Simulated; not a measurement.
**What biaxial strain +2.49 %, plane normal [001], relaxed out of plane does to ZrSe2**

Consider ZrSe₂ in the CdI2 type structure (space group P-3m1, No. 164; a = 3.660 Å, c = 5.841 Å; layered, stacked along the Cartesian z axis; relaxed with 0.1 eV smearing). Axes: x lies along a and z along c of the hexagonal cell.

Perturbation: biaxial strain +2.49 %, plane normal [001], relaxed out of plane (Cartesian); in-plane vectors clamped, the third vector and the atoms free.

Calculations: PBEsol-D3(BJ), no SOC, earlier PAW set. Settings: 18×18×10 k-points, 0.1 eV Fermi–Dirac smearing.

The volume per atom rises by 0.898 Å³, from 22.59 Å³ to 23.48 Å³ and the space group is still P-3m1 (No. 164). The shortest interatomic distance goes up by 0.016 Å (2.656 Å → 2.672 Å) and the pressure (mean of the normal stresses, compression positive) goes from zero to -2.1 GPa. The band gap remains zero and the out-of-plane strain amounts to -1.02 %. The ratio −ε⊥/ε∥ comes out as 0.41 and the mean in-plane stress (compression positive) is -3.1 GPa.

Final structure (turned so that z lies along the plane normal):

```xyz
3
Lattice="3.7511 0.0000 0.0000 1.8756 3.2486 0.0000 0.0000 0.0000 5.7816" Properties=species:S:1:pos:R:3 pbc="T T T"
Zr     0.0000     0.0000     0.0000
Se     1.8756     1.0829     1.5650
Se     3.7511     2.1657     4.2166
```

No phonon test of stability was made. The final runs are not spin-polarised. Real ZrSe2 is a semiconductor: the zero gap is a miss of this level of theory, and the structures and stresses here belong to that metallic state.
